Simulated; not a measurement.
A user runs the unnamed code on a (100) slab of Ga (cut from a parent of space group no. 64; 16 atoms in the cell) and asks whether the run is sound. The aim is a self-consistent single point with DFT, PBE, plane waves, PAW files.

Cell that was meant: a = 4.6011 Å, b = 7.6740 Å, c = 16.6481 Å, α = 90.00°, β = 90.00°, γ = 90.00°.

Part of the input:

Unnamed-code input:
```yaml
    - { symbol: Ga, position: [0.91540000, 0.15570000, 0.69966500] }
    - { symbol: Ga, position: [0.08460000, 0.84430000, 0.69966500] }
basis:
  ecutwfc: 105.0
kpoints:
  mp_grid: { grid: [5, 3, 1] }
hamiltonian:
```

The program printed (abridged):

```
   [... lines left out ...]
Bands: 125, of which v1, the nominal top of the filled ones, is band 104 counted from 1 (103 counted from 0)
Symmetry: 8 space group operations
Space group: Pcca (ITA 54), of the structure as read, at distance tolerance 8.4e-5 Å
k-points: 6 of 15
Initial density: superposition of atomic densities (neutral atoms: chi_scale 0, normalization atom)
Initial wavefunctions: pseudopotential atomic-orbital guess
Eigensolver: davidson
Functional: x = pbe(κ = 0.804, μ = 0.2195149727645171), c = pbe(β = 0.06672455060314922)
SCF iter   1: F=—  HF=-58889.958413 eV  |F-HF|=—  |Δ(HF+E_count)|=         —  Δρ=6.97e-1  dr2=1.43e3  ethr=3.10e-3  ⟨swp⟩=5.7  Hψ=2663  notcnv=0  defer=26
all-band conjugate gradients solve this SCF's bands
preconditioner: auto → LDOS
SCF iter   2: F=—  HF=-57840.266295 eV  |F-HF|=—  |Δ(HF+E_count)|=    1.05e3  S|Δr|=    0.00e0  Δρ=2.83e-1  dr2=3.04e2  ethr=3.10e-3  ⟨swp⟩=6.2  Hψ=3598  notcnv=0  defer=83
   [... lines left out ...]
SCF iter  10: F=—  HF=-57623.534820 eV  |F-HF|=—  |Δ(HF+E_count)|=   8.88e-7  S|Δr|=    0.00e0  Δρ=3.36e-5  dr2=9.33e-6  ethr=6.52e-9  ⟨swp⟩=1.2  Hψ=669  notcnv=0  defer=83
SCF iter  11: F=—  HF=-57623.534821 eV  |F-HF|=—  |Δ(HF+E_count)|=   1.14e-6  S|Δr|=    0.00e0  Δρ=5.61e-6  dr2=1.59e-7  ethr=4.49e-9  ⟨swp⟩=2.5  Hψ=775  notcnv=0  defer=83
SCF iter  12: F=-57623.534821 eV  HF=-57623.534821 eV  |F-HF|=5.37e-8  |Δ(HF+E_count)|=   3.83e-8  S|Δr|=    0.00e0  Δρ=2.25e-6  dr2=7.31e-8  ethr=4.81e-11  ⟨swp⟩=13.5  Hψ=3780  notcnv=0
SCF 1 converged in 12 iterations: F = -57623.534821 eV  dr2 = 7.31e-8
Stability not checked (fill_not_monotonic)
Free energy (F): -57623.534821 eV
Internal energy: -57623.539620 eV  (E = F + TS)
E sigma→0 (E₀):  -57623.536021 eV
Entropy (-TS):   0.004799 eV (0.300 meV/atom)
Fermi energy:    -2.560438 eV
--- Forces (eV/Å), atoms counted from 1 ---
  atom   1  Ga    -6.01798447   -15.44594988    13.64029520
  atom   2  Ga     6.01798447    15.44594988    13.64029520
  atom   3  Ga    -6.01798447    15.44594988    13.64029520
   [... lines left out ...]
  atom  16  Ga     6.01798447   -15.44594988   -13.64029520
--- Stress (GPa, compression-positive) ---
     -125.528147       0.000000       0.000000
        0.000000     -17.598020       0.000000
        0.000000       0.000000    -116.367672
  P = ⅓ Tr σ = -86.4979 GPa (-864.979 kbar)
  The stress holds the Pulay correction. Without it, at fixed plane waves, as pw.x and ABINIT print it: P = -2178.3010 GPa
```

Problem. Is this run sound? If not, what is wrong?

Solution. The run is not sound. The fault is a basis or grid far too coarse for these potentials. Far below the cutoff that the potentials were made for, the basis cannot represent the orbitals near the nuclei, and energies, forces and above all the stress go wrong. To fix it, restore the cutoff that the potentials need and check convergence. The run converged in 12 iterations without an error; against the sound input the free energy goes up by 181 eV/atom and the largest force goes from 0.522 to 21.47 eV/Å.

An input that runs soundly differs in these lines (not the only fix; some lines may just follow from the change or write a value another way):
```diff
-  ecutwfc: 105.0
+  ecutwfc: 420.0
```

With that input, the run converged in 11 iterations: free energy E − TS (on the zero of these files) -60525.9246 eV; Fermi level (on the code's own zero) 2.70 eV; pressure averaged over the cell with its vacuum 0.10 GPa; largest force (vector length) 0.522 eV/Å (DFT, PBE, plane waves, PAW files).

On the sound input: the starting cell comes from a database of computed structures (which also holds hypothetical and non-ambient phases and stackings), without a prior relaxation at this level. The slab is cut from that crystal, and its faces are unrelaxed. Its lattice was rescaled in the plane by a random factor within 2.5 % of one.
